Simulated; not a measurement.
Start of a relaxation of antipolar orthorhombic HfO2 with two N and one O vacancy, 48 sites, prepared with a machine-learned potential:

```xyz
47
Lattice="10.2116 0.0000 0.0000 0.0000 10.0935 0.0000 0.0000 0.0000 5.2687" Properties=species:S:1:pos:R:3 pbc="T T T"
Hf     3.8304     1.1410     2.4650
Hf     8.9742     1.1675     2.4333
Hf     1.2290     8.9304     2.8206
Hf     6.3482     8.9565     2.8245
Hf     3.8071     8.8827     5.0706
Hf     8.8952     8.9074     5.0707
Hf     1.2942     1.1511     0.1737
Hf     6.3982     1.1713     0.1688
Hf     1.3287     3.8299     2.8412
Hf     6.4931     3.7778     2.7227
Hf     3.7508     6.3013     2.3009
Hf     8.9501     6.2057     2.4471
Hf     1.2665     6.2022     0.1704
Hf     6.3786     6.3050     0.3489
Hf     3.8422     3.8404     5.2269
Hf     8.9555     3.8979     5.0900
N      5.1110     4.8306     1.5449
O     10.2131     4.8249     1.3735
O      0.0158     5.2585     3.8991
O      2.6933     5.2289     4.0434
O      7.5103     5.2587     4.0170
O      2.4879     4.8045     1.2859
O      7.7136     4.8386     1.2957
O      2.5222     0.2062     3.8887
O      7.6452     0.2575     3.8791
O      2.5515     9.8699     1.3696
O      7.6549     9.9148     1.3483
O     -0.0056     9.8819     1.2472
O      5.1123     9.8676     1.2341
O      5.0894     0.2423     3.9967
O     10.1891     0.2195     4.0012
O      3.1442     2.8528     3.3511
O      8.3616     2.9149     3.3003
O      1.8682     7.1886     1.9279
O      7.1293     7.2482     1.9691
N      4.4614     7.1091     0.5574
O      9.5809     7.1717     0.6695
O      0.6197     2.9081     4.6205
O      5.7030     3.0389     4.5523
O      0.6301     2.1237     1.9616
O      5.7313     2.0740     1.9371
O      4.5293     7.9466     3.2605
O      9.5921     7.9589     3.3097
O      1.9116     7.9434     4.5575
O      7.0519     8.0012     4.5940
O      3.1579     2.1336     0.7058
O      8.2414     2.1833     0.6843
```

All values below come from PBE (plane waves to 420 eV, PAW). No spin–orbit coupling. Its k-point mesh 2×2×4, Fermi–Dirac width 0.01 eV.

Held fixed: nothing of the cell; free forces relaxed under 0.03 eV/Å.

Task: What does it relax into, and how much energy is released?

Result: The energy falls by 0.168 eV, and the end has space group P1.

```xyz
47
Lattice="10.2302 0.0151 0.0542 0.0150 10.1214 -0.0183 0.0279 -0.0096 5.2715" Properties=species:S:1:pos:R:3 pbc="T T T"
Hf     3.8417     1.1191     2.4826
Hf     9.0025     1.1707     2.4834
Hf     1.2652     8.9519     2.8075
Hf     6.4054     9.0028     2.8495
Hf     3.8665     8.8894     5.0721
Hf     8.9487     8.9224     5.1114
Hf     1.2868     1.1455     0.1733
Hf     6.4027     1.1898     0.2141
Hf     1.3471     3.8509     2.8376
Hf     6.5498     3.7918     2.7417
Hf     3.7809     6.3405     2.2962
Hf     8.9943     6.2330     2.4892
Hf     1.3017     6.2112     0.1464
Hf     6.4004     6.3169     0.4094
Hf     3.8468     3.8151     5.1931
Hf     9.0050     3.9193     5.1348
N      5.1527     4.8936     1.7557
O     10.2588     4.8375     1.4267
O      0.0464     5.2784     3.8893
O      2.7139     5.2319     4.0117
O      7.5482     5.2919     4.0486
O      2.5222     4.8046     1.2677
O      7.7594     4.8644     1.3273
O      2.5443     0.1984     3.8953
O      7.6789     0.2726     3.9248
O      2.5774     9.8763     1.3546
O      7.6830     9.9609     1.3685
O      0.0119     9.8872     1.2264
O      5.1443     9.8882     1.2334
O      5.1172     0.2762     4.0338
O     10.2208     0.2328     4.0659
O      3.1822     2.8442     3.3792
O      8.4533     2.9234     3.3736
O      1.8437     7.1961     1.9072
O      7.1699     7.2932     1.9977
N      4.4559     7.0686     0.4696
O      9.6016     7.1863     0.6875
O      0.6758     2.9156     4.6330
O      5.7504     3.1260     4.6146
O      0.6653     2.1088     1.9673
O      5.7556     2.0730     1.9850
O      4.5493     8.0251     3.2128
O      9.6182     8.0033     3.3376
O      1.9457     7.9582     4.5365
O      7.0674     8.0320     4.6275
O      3.1836     2.1229     0.7134
O      8.2554     2.2150     0.7516
```
